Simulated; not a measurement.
An input (PBEsol (PAW, spin-orbit coupling left out)):

Input:
```yaml
crystal:
  lattice:
    - [-2.5052854003, 2.5450974416, 2.0803301888]
    - [2.5052854003, -2.465473359, 1.9821230012]
    - [2.5052854003, 2.465473359, -1.9821230012]
  atoms:
    - { symbol: Mn, position: [0.6585706124, 0.1585706124, 0.8171412247] }
    - { symbol: Mn, position: [0.3414293876, 0.8414293876, 0.1828587752] }
    - { symbol: Mn, position: [0.8414293876, 0.6585706124, 0.5] }
    - { symbol: Mn, position: [0.1585706124, 0.3414293876, 0.5] }
    - { symbol: B, position: [0.25, 0.25, 0] }
    - { symbol: B, position: [0.75, 0.75, 0] }
basis: { ecutwfc: 420, ecutrho_ratio: 4, xc_grid: 2, fft_grid_basis: typed }
kpoints: { mp_grid: { grid: [15, 15, 15] } }
hamiltonian:
  xc: pbesol
  dispersion: none
  pseudopotentials: { kind: paw }
scf: { occupations: { method: fermi_dirac, width: 0.05 }, convergence: { dr2_threshold: 0.0000000006 } }
relax: { f_tol: 0.005, max_steps: 50 }
output: { forces: true, stress: true }
checkpoint: { write: state.ck, write_every: 1000 }
```

Task: Which symmetry and how many k-points will the program report, and about how many plane waves at Γ?

Result: Space group C2/c (ITA 15) with 4 operations, k-points 904 of 3375, and 995 plane waves at Γ.

Task: And the final pressure?

Result: 0.48 GPa (compression positive).

The cells carry an imposed strain or load. Stability against distortions was not tested. All final runs are without spin polarisation. The cell was made from Mn2B (space group I4/mcm, No. 140; non-magnetic) by this change: tensor shear ε_yz = +1.96 %.
